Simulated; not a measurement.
## Mg2Si, pressure series

The parent structure is Mg2Si (space group P4/nmm, No. 129; a = 4.141 Å, c = 6.907 Å; a cell from a computed database, its experimental status unchecked).

Cell and atoms are relaxed at each pressure.

All numbers come from an electronic-structure code, PBEsol, PAW, cutoff 420 eV, spin-orbit coupling left out.

Two rows of this table had their results exchanged by mistake.

```csv
pressure,volume per atom (Å³),shortest distance (Å),band gap
pressure −2 GPa,20.54,2.698,zero
pressure −1 GPa,17.69,2.591,zero
pressure 0.3 GPa,19.63,2.667,zero
pressure 0.7 GPa,19.50,2.662,zero
pressure 1.5 GPa,19.24,2.653,zero
pressure 3 GPa,18.79,2.636,zero
pressure 5 GPa,18.26,2.615,zero
pressure 7.5 GPa,20.12,2.684,zero
pressure 10 GPa,17.20,2.570,zero
```

Which two?

The rows for pressure −1 GPa and pressure 7.5 GPa: the volume has to fall steadily with pressure, so 20.12 Å³ belongs to pressure −1 GPa and 17.69 Å³ to pressure 7.5 GPa.

Load acts through the strain it causes; cell and atoms are relaxed under it. Whether these cells are dynamically stable was not tested. Competing high-pressure phases were not computed. The final runs are not spin-polarised.
